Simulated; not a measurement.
Data:

Host crystal: corundum, with a band gap (PBE, scalar-relativistic without spin-orbit coupling).

End structure of H2O on the (0001) surface of corundum (every outer O closed by H; a constructed slab, bottom: 3 O), one in a cell of 20 Å², started at the site 'top H #2':

```yaml
crystal:
  lattice:
    - [4.80875, 0.00000, 0.00000]
    - [-2.40438, 4.16450, 0.00000]
    - [0.00000, 0.00000, 27.50000]
  atoms:
    - { symbol: O, position: [0.63792, 0.69007, 0.38032] }
    - { symbol: O, position: [0.31159, 0.99196, 0.38252] }
    - { symbol: O, position: [0.01103, 0.35469, 0.38101] }
    - { symbol: Al, position: [0.98036, 0.00547, 0.41408] }
    - { symbol: Al, position: [0.32124, 0.67504, 0.42584] }
    - { symbol: O, position: [0.29365, 0.31521, 0.46001] }
    - { symbol: O, position: [0.98823, 0.69919, 0.45990] }
    - { symbol: O, position: [0.67818, 0.00827, 0.45982] }
    - { symbol: Al, position: [0.65375, 0.34164, 0.48987] }
    - { symbol: Al, position: [0.98781, 0.00842, 0.50936] }
    - { symbol: O, position: [0.96223, 0.34283, 0.53920] }
    - { symbol: O, position: [0.65231, 0.64945, 0.53928] }
    - { symbol: O, position: [0.34591, 0.03212, 0.53949] }
    - { symbol: Al, position: [0.31880, 0.67381, 0.57329] }
    - { symbol: Al, position: [0.65075, 0.34006, 0.58496] }
    - { symbol: O, position: [0.63417, 0.99842, 0.61840] }
    - { symbol: O, position: [0.32650, 0.35991, 0.61657] }
    - { symbol: O, position: [0.99706, 0.66674, 0.61650] }
    - { symbol: H, position: [0.64433, 0.48945, 0.37930] }
    - { symbol: H, position: [0.27977, 0.91184, 0.34963] }
    - { symbol: H, position: [0.13053, 0.38729, 0.35117] }
    - { symbol: H, position: [0.84315, 0.00687, 0.61719] }
    - { symbol: H, position: [0.36145, 0.43318, 0.65030] }
    - { symbol: H, position: [0.03299, 0.63704, 0.65032] }
    - { symbol: O, position: [0.38338, 0.72272, 0.70162] }
    - { symbol: H, position: [0.51048, 0.87362, 0.67447] }
    - { symbol: H, position: [0.52982, 0.77492, 0.72867] }
```

Set-up: 27 atoms, 8.3 Å thick at the start with caps and adatoms under the adsorbate (thin: gaps and levels are the slab's own); mesh 5x5x1; 0.01 eV smearing; dipole correction on; 11 atoms held, the rest relaxed; no symmetry held; no spin, no spin-orbit, no U. At the end no host atom lies within bonding distance. In D3-corrected PBE it is, or lies within 0.03 eV of, the lowest of the starts that converged.

A negative adsorption energy means that the adsorbate is more stable on the surface than in its reference.

Problem. Give the gap of the slab on its k-mesh at the level PBE with D3(BJ) dispersion.

Solution. 4.27 eV

Problem. What is the computed change of the step from the bottom to the top vacuum level, against the clean slab (PBE with D3(BJ) dispersion)?

Solution. -0.031 eV

Problem. Estimate the adsorption energy against H2O(g) that PBE with D3(BJ) dispersion returns for this input.

Solution. -0.66 eV

Problem. Estimate the highest filled level below the top vacuum level that PBE with D3(BJ) dispersion returns for this input.

Solution. 5.45 eV
